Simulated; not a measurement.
## Surface dipole against coverage: Cl on fcc Ir (100)

One Cl atom in each cell of a four-layer slab of fcc Ir (100), at a fourfold hollow site; the adatom and the upper two layers relax, with a dipole correction, but symmetry keeps the adatom from sliding off the hollow. Δφ is the change of the top face's work function against the clean slab's 5.53 eV. By the Helmholtz relation an adatom's dipole is μ = |Δφ|/(0.377 eV × n) in debye, for n adatoms per nm². In Topping's model neighbouring dipoles depolarise each other, so that 1/μ = (1 + 9α·n^(3/2))/μ0 is a line in x = n^(3/2). Method: PBE (plane waves to 420 eV, PAW). All cells sample the k points of the 1×1 cell's 12×12×1 mesh, with Fermi-Dirac smearing of 0.1 eV (energies taken to zero smearing), without spin polarisation or spin-orbit coupling.

| cell | x (nm⁻³) | 1/μ (1/D) | n (nm⁻²) | Δφ (eV) |
|---|---|---|---|---|
| 4×3 | 1.17 | 1.991 | 1.11 | -0.21 |
| 3×3 | 1.80 | 2.144 | 1.48 | -0.26 |
| 4×2 | 2.16 | 1.966 | 1.67 | -0.32 |
| 3×2 | 3.31 | 2.040 | 2.22 | -0.41 |
| 2×2 | 6.10 | 1.906 | 3.34 | -0.66 |
| 1×1 | 48.78 | ? | 13.35 | ? |

**Question.** Fit 1/μ against x with a straight line, and predict the withheld value at x = 48.78.

**Answer.** With u = x - 2.9, the rows have u = -1.7300, -1.1000, -0.7400, 0.4100, 3.2000. Means: u 0.0080000, 1/μ 2.0094. About the means, the sum of products is -0.40245 and the sum of squares of u is 15.158; the slope is their ratio. Least squares gives 1/μ = 2.0096 - 0.02655·u. Residuals (row less fit): -0.0645, 0.1052, -0.0632, 0.0413, -0.0186; standard error 0.0842 (degrees of freedom: 3). At x = 0 the line gives 1/μ0 = 2.087, so a lone adatom carries about 0.5 D, its positive end outward; the slope comes out negative, which depolarisation alone can't give, but the rows scatter too much about the line to settle its sign. At the withheld row, u = 45.8800, so 1/μ = 2.0096 - 0.02655 × 45.8800 = 0.7915 1/D. The calculation gives 23.947 1/D, 23.1555 1/D above the prediction (105.1 % of the range of 1/μ with the withheld row included). The row lies far outside the fitted rows, and the slope's sign isn't settled, so the extrapolated value carries no weight: the dilute rows don't foretell the full layer.

The model takes a square or triangular net of point dipoles; the 4×2, 3×2 and 4×3 nets are stretched, and in the 1×1 layer the Cl atoms are only 2.74 Å apart, so they overlap and are no longer point dipoles. Chains in 3×1 and 2×1 cells were run too and aren't shown. Only series are tabulated where Δφ keeps its sign and exceeds 0.12 eV.

As a change of work function, the prediction is 0.377 × 13.35/0.791 = 6.36 eV in size, against 0.21 eV from the run.

Each row is one calculation, so residuals can be the form's limits or numerical noise.
